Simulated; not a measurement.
Step 1 of the relaxation of O on the N site in rock-salt TaN, charge 0: positions (Å) and forces (eV/Å). Level of theory: PBE, PAW (plane waves to 420 eV). 4×4×4 shifted k-points, no spin polarisation. The relaxation began from host sites. No random moves were made, so the site's symmetry is held.

```
64
Lattice="8.8344 0.0000 0.0000 0.0000 8.8344 0.0000 0.0000 0.0000 8.8344" Properties=species:S:1:pos:R:3:forces:R:3 pbc="T T T"
Ta     0.0000     0.0000     0.0000    0.0000    0.0000   -1.0114
Ta     0.0000     2.2086     2.2086    0.0000    1.0114    0.0000
Ta     2.2086     0.0000     2.2086    1.0114    0.0000    0.0000
Ta     2.2086     2.2086     0.0000   -0.0396   -0.0396    0.0396
O      0.0000     0.0000     2.2086    0.0000    0.0000    0.0000
N      0.0000     2.2086     0.0000    0.0000    0.0596   -0.0596
N      2.2086     0.0000     0.0000    0.0596    0.0000   -0.0596
N      2.2086     2.2086     2.2086    0.0596    0.0596    0.0000
Ta     0.0000     0.0000     4.4172    0.0000    0.0000    1.0114
Ta     0.0000     2.2086     6.6258    0.0000    0.0046    0.0000
Ta     2.2086     0.0000     6.6258    0.0046    0.0000    0.0000
Ta     2.2086     2.2086     4.4172   -0.0396   -0.0396   -0.0396
N      0.0000     0.0000     6.6258    0.0000    0.0000    0.0000
N      0.0000     2.2086     4.4172    0.0000    0.0596    0.0596
N      2.2086     0.0000     4.4172    0.0596    0.0000    0.0596
N      2.2086     2.2086     6.6258   -0.0046   -0.0046    0.0000
Ta     0.0000     4.4172     0.0000    0.0000    0.0000   -0.0046
Ta     0.0000     6.6258     2.2086    0.0000   -1.0114    0.0000
Ta     2.2086     4.4172     2.2086    0.0046    0.0000    0.0000
Ta     2.2086     6.6258     0.0000   -0.0396    0.0396    0.0396
N      0.0000     4.4172     2.2086    0.0000    0.0000    0.0000
N      0.0000     6.6258     0.0000    0.0000   -0.0596   -0.0596
N      2.2086     4.4172     0.0000   -0.0046    0.0000    0.0046
N      2.2086     6.6258     2.2086    0.0596   -0.0596    0.0000
Ta     0.0000     4.4172     4.4172    0.0000    0.0000    0.0046
Ta     0.0000     6.6258     6.6258    0.0000   -0.0046    0.0000
Ta     2.2086     4.4172     6.6258    0.0196    0.0000    0.0000
Ta     2.2086     6.6258     4.4172   -0.0396    0.0396   -0.0396
N      0.0000     4.4172     6.6258    0.0000    0.0000    0.0000
N      0.0000     6.6258     4.4172    0.0000   -0.0596    0.0596
N      2.2086     4.4172     4.4172   -0.0046    0.0000   -0.0046
N      2.2086     6.6258     6.6258   -0.0046    0.0046    0.0000
Ta     4.4172     0.0000     0.0000    0.0000    0.0000   -0.0046
Ta     4.4172     2.2086     2.2086    0.0000    0.0046    0.0000
Ta     6.6258     0.0000     2.2086   -1.0114    0.0000    0.0000
Ta     6.6258     2.2086     0.0000    0.0396   -0.0396    0.0396
N      4.4172     0.0000     2.2086    0.0000    0.0000    0.0000
N      4.4172     2.2086     0.0000    0.0000   -0.0046    0.0046
N      6.6258     0.0000     0.0000   -0.0596    0.0000   -0.0596
N      6.6258     2.2086     2.2086   -0.0596    0.0596    0.0000
Ta     4.4172     0.0000     4.4172    0.0000    0.0000    0.0046
Ta     4.4172     2.2086     6.6258    0.0000    0.0196    0.0000
Ta     6.6258     0.0000     6.6258   -0.0046    0.0000    0.0000
Ta     6.6258     2.2086     4.4172    0.0396   -0.0396   -0.0396
N      4.4172     0.0000     6.6258    0.0000    0.0000    0.0000
N      4.4172     2.2086     4.4172    0.0000   -0.0046   -0.0046
N      6.6258     0.0000     4.4172   -0.0596    0.0000    0.0596
N      6.6258     2.2086     6.6258    0.0046   -0.0046    0.0000
Ta     4.4172     4.4172     0.0000    0.0000    0.0000   -0.0196
Ta     4.4172     6.6258     2.2086    0.0000   -0.0046    0.0000
Ta     6.6258     4.4172     2.2086   -0.0046    0.0000    0.0000
Ta     6.6258     6.6258     0.0000    0.0396    0.0396    0.0396
N      4.4172     4.4172     2.2086    0.0000    0.0000    0.0000
N      4.4172     6.6258     0.0000    0.0000    0.0046    0.0046
N      6.6258     4.4172     0.0000    0.0046    0.0000    0.0046
N      6.6258     6.6258     2.2086   -0.0596   -0.0596    0.0000
Ta     4.4172     4.4172     4.4172    0.0000    0.0000    0.0196
Ta     4.4172     6.6258     6.6258    0.0000   -0.0196    0.0000
Ta     6.6258     4.4172     6.6258   -0.0196    0.0000    0.0000
Ta     6.6258     6.6258     4.4172    0.0396    0.0396   -0.0396
N      4.4172     4.4172     6.6258    0.0000    0.0000    0.0000
N      4.4172     6.6258     4.4172    0.0000    0.0046   -0.0046
N      6.6258     4.4172     4.4172    0.0046    0.0000   -0.0046
N      6.6258     6.6258     6.6258    0.0046    0.0046    0.0000
```

The cell's energy here lies 0.45 eV above the relaxed end, reached after 8 steps.
